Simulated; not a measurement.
# A computed series for PtS2: response to strain

Consider PtS₂ in the CdI2 type structure (space group P-3m1, No. 164; a = 3.5836 Å, c = 4.6568 Å, as relaxed at the level below; layered, stacked along the Cartesian z axis). Axes: x lies along a and z along c of the hexagonal cell.

Strains are applied to the cell and any free atomic positions relax.

Level of theory: plane-wave PAW DFT at the PBE-D3(BJ) level (unnamed code 420 eV), without spin-orbit coupling.

Notes on the quantities. energy relative to the base: free energy F.

| case | band gap | shortest interatomic distance | energy relative to the base | largest internal atomic displacement |
|---|---|---|---|---|
| base | zero | 2.395 Å | 0 meV/atom | – |
| uniaxial strain ε_zz = −3.00 % | zero | 2.392 Å | +2.2 meV/atom | 0.030 Å |
| uniaxial strain ε_zz = −2.50 % | zero | 2.392 Å | +1.5 meV/atom | 0.025 Å |
| uniaxial strain ε_zz = −2.00 % | zero | 2.393 Å | +0.9 meV/atom | 0.020 Å |
| uniaxial strain ε_zz = −1.00 % | zero | 2.394 Å | +0.2 meV/atom | 0.010 Å |
| uniaxial strain ε_zz = −0.50 % | zero | 2.394 Å | +0.1 meV/atom | – |
| uniaxial strain ε_zz = +0.50 % | zero | 2.395 Å | +0.1 meV/atom | – |
| uniaxial strain ε_zz = +1.50 % | 0.11 eV | 2.396 Å | +0.4 meV/atom | 0.016 Å |
| uniaxial strain ε_zz = +2.00 % | 0.16 eV | 2.396 Å | +0.8 meV/atom | 0.021 Å |
| uniaxial strain ε_zz = +2.50 % | ___ | 2.397 Å | ___ | ___ |

### Question
Fill in the withheld entries from the trend.

### Answer

- uniaxial strain ε_zz = +2.50 %, band gap: 0.20 eV
- uniaxial strain ε_zz = +2.50 %, energy relative to the base: +1.2 meV/atom
- uniaxial strain ε_zz = +2.50 %, largest internal atomic displacement: 0.026 Å

Spin-orbit coupling, missing from the scalar runs, can matter with Pt. Stability against distortions was not tested. The final runs are not spin-polarised. Gaps under 0.05 eV, about the width of the smearing, are given as zero. A zero or small gap of PtS2 can be the functional's error rather than a property of the material. Here the relaxed c is also clearly shorter than the measured one, and the gap shrinks as c does, so the zero gap of the base rests partly on layers that lie too close.
